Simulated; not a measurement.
# Mg in the hcp (Mg type) structure (space group P6_3/mmc, No. 194)

```xyz
2
Lattice="3.1667 0.0000 0.0000 -1.5834 2.7425 0.0000 0.0000 0.0000 5.1890" Properties=species:S:1:pos:R:3 pbc="T T T"
Mg     1.5834     0.9142     1.2973
Mg     0.0000     1.8283     3.8918
```

Calculations: PBEsol (PAW; 420 eV plane waves; no spin-orbit coupling). Settings: 17×17×9 k-points, 0.05 eV Fermi–Dirac smearing.

```yaml
volume_per_atom: 22.53 Å³
density: 1.79 g/cm³
band_gap: zero
total_energy: -1912.052 eV/atom (σ→0; compares only within this code and set-up)
```

The cell was relaxed at this level, but its shape isn't converged with the k-mesh: a = 3.167 and c = 5.189 Å here, against 3.191 and 5.102 Å on 12×12×7 points. The volume hardly changes. No phonon test of stability was made.
